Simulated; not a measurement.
Most stable of the computed structures of the (0001) surface of wurtzite InN (In plane on top) against the chemical potentials. Δμ(H) counts from half an H2 molecule at 0 K. Indium is held at the In-rich limit, Δμ(In) = 0 against the metal, and nitrogen follows from equilibrium with bulk InN (which PBE puts 0.12 eV/atom above indium and N2). Candidates: 2x2 In adatom at T1; 2x2 In vacancy [spin, 0.1 μB a cell]; 2x2 with 3 H on 4 top atoms; 2x2 N adatom at T1 [spin, 1.4 μB a cell]. Reservoirs: In: tetragonal indium, N: ½ N2(g). These are constructed structures in small cells; real faces may alloy, dewet or reconstruct in larger ones, and not all known structures of the face are among them. Adatoms were tried only on top of a surface atom (T1), where symmetry holds them; the hollow sites T4 and H3, usually lower on such faces, are left out and could widen the adatoms' range. Slabs of about 15 Å with all that they carry, Fermi-Dirac smearing of 0.025 eV. Bottom of the slabs: H caps. Relaxed from the named starts with such symmetry as they have, on meshes of like density; energies extrapolated to zero smearing; no spin-orbit coupling, no U. Spin-polarised runs, if any, are marked in brackets, and their order is one that fits the cell; the others ran without spin.

Method: PBE (plane waves to 420 eV, PAW).

| Δμ(H) (eV) | lowest structure |
|---|---|
| -2.0 | 2x2 In adatom at T1 |
| -1.5 | ___ |
| -1.0 | ___ |
| -0.5 | 2x2 with 3 H on 4 top atoms |
| 0.0 | ___ |

**Question.** Fill in the missing entries.

**Answer.** 
- -1.5, lowest structure: 2x2 In adatom at T1
- -1.0, lowest structure: 2x2 In adatom at T1
- 0.0, lowest structure: 2x2 with 3 H on 4 top atoms
